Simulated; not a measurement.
**W on the 1x1 (111) surface of fcc Al, one in a 2x2 cell, started at the site 'top Al'**

Level of theory: PBE (plane waves to 420 eV, PAW).

Model: 17-atom slab, 7.0 Å thick at the start under the adsorbate (thin: gaps and levels are the slab's own), 6x6x1 mesh, Fermi-Dirac 0.1 eV, dipole correction, 8 atoms held, the rest relaxed; start symmetry kept, larger cells not searched; spin-polarised, no spin-orbit, no U, no dispersion correction. The starting moment vanished. At the end it is bonded to 7 Al: three of the four top-layer Al atoms have lifted by 2.19 Å into a flat layer with W, and only the fourth is left between this layer and the slab below. This open structure was relaxed under the start's symmetry and needn't be a true minimum, so the values below aren't those of W sitting on an intact surface. In PBE it is, or lies within 0.03 eV of, the lowest of the starts that converged.

```
Item                                                                                                                                                                           Value
---------------------------------------------------------------------------------------------  -------------------------------------------------------------------------------------
energy of the end state, in which the adsorbate rearranged the host, against an atom of bcc W                                                                             304 kJ/mol
work function of the top face                                                                                                                                                4.39 eV
change of the work function                                                                                                                                                  0.36 eV
change of the step from the bottom to the top vacuum level, against the clean slab                                                                                           0.48 eV
energy released by relaxation                                                                                                                                                3.58 eV
height of the binding atom over the mean of the host atoms within 0.3 Å of the top one                                                                                       0.008 Å
magnetic moment of the cell                                                                                                                                                  0.00 μB
largest move of a host atom                                                                                                                                                   2.19 Å
caution                                                                                        the host itself rearranges in this cell, so the energy holds part of a reconstruction
cost                                                                                                                                                    very roughly 17 core-minutes
```

A negative adsorption energy means that the adsorbate is more stable on the surface than in its reference.
